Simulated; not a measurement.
Starting structure for W on the (0001) surface of 4H silicon carbide (H on every top atom; a constructed slab, bottom: 1 H on 1 bottom sites), one in a cell of 33 Å², started at the site 'hollow H-H-H over C at depth 2.1 Å'.

```
CELL_PARAMETERS angstrom
      6.18818     0.00000     0.00000
     -3.09409     5.35912     0.00000
      0.00000     0.00000    30.00000
ATOMIC_POSITIONS crystal
  C  0.00000 0.00000 0.35699
  C  0.00000 0.50000 0.35699
  C  0.50000 0.00000 0.35699
  C  0.50000 0.50000 0.35699
  Si 0.33333 0.16667 0.37813
  Si 0.33333 0.66667 0.37813
  Si 0.83333 0.16667 0.37813
  Si 0.83333 0.66667 0.37813
  C  0.33333 0.16667 0.44144
  C  0.33333 0.66667 0.44144
  C  0.83333 0.16667 0.44144
  C  0.83333 0.66667 0.44144
  Si 0.00000 0.00000 0.46251
  Si 0.00000 0.50000 0.46251
  Si 0.50000 0.00000 0.46251
  Si 0.50000 0.50000 0.46251
  C  0.00000 0.00000 0.52569
  C  0.00000 0.50000 0.52569
  C  0.50000 0.00000 0.52569
  C  0.50000 0.50000 0.52569
  Si 0.16667 0.33333 0.54695
  Si 0.16667 0.83333 0.54695
  Si 0.66667 0.33333 0.54695
  Si 0.66667 0.83333 0.54695
  C  0.16667 0.33333 0.61039
  C  0.16667 0.83333 0.61039
  C  0.66667 0.33333 0.61039
  C  0.66667 0.83333 0.61039
  Si 0.00000 0.00000 0.63099
  Si 0.00000 0.50000 0.63099
  Si 0.50000 0.00000 0.63099
  Si 0.50000 0.50000 0.63099
  H  0.00000 0.00000 0.32024
  H  0.00000 0.50000 0.32024
  H  0.50000 0.00000 0.32024
  H  0.50000 0.50000 0.32024
  H  0.00000 0.00000 0.68097
  H  0.00000 0.50000 0.68097
  H  0.50000 0.00000 0.68097
  H  0.50000 0.50000 0.68097
  W  0.16667 0.33333 0.70963
```

Method: PBE (plane waves to 420 eV, PAW).

Set-up: 41 atoms, 10.8 Å thick at the start with caps and adatoms under the adsorbate (thin: gaps and levels are the slab's own); mesh 4x4x1; 0.01 eV smearing; dipole correction on; 20 atoms held, the rest relaxed; start symmetry kept, larger cells not searched; spin-polarised, no spin-orbit, no U, no dispersion correction. Held atoms (counted from 1): 1, 2, 3, 4, 5, 6, 7, 8, 9, 10, 11, 12, 13, 14, 15, 16, 33, 34, 35, 36.

### Question
Which atoms move most when this structure relaxes, how far, and what energy is gained?

### Answer
the energy falls by 0.18 eV. At the end the nearest atoms to W are 3 H at 2.12 Å; the nearest Si, at 3.23 Å, is too far for a bond. In PBE this state lies 0.06 eV over the lowest of the starts that converged ('bridge H-H (span 3.1 Å)'). Moves over a fifth of the largest (Å, atoms counted from 1):

```tsv
atom	Δx	Δy	Δz
W41	0.00	0.00	0.33
```

Path of the relaxation:

```json
[
 {"step": "1", "E − E_final (eV)": "0.179"},
 {"step": "2", "E − E_final (eV)": "0.014"},
 {"step": "3", "E − E_final (eV)": "0.004"},
 {"step": "4", "E − E_final (eV)": "0.000"}
]
```
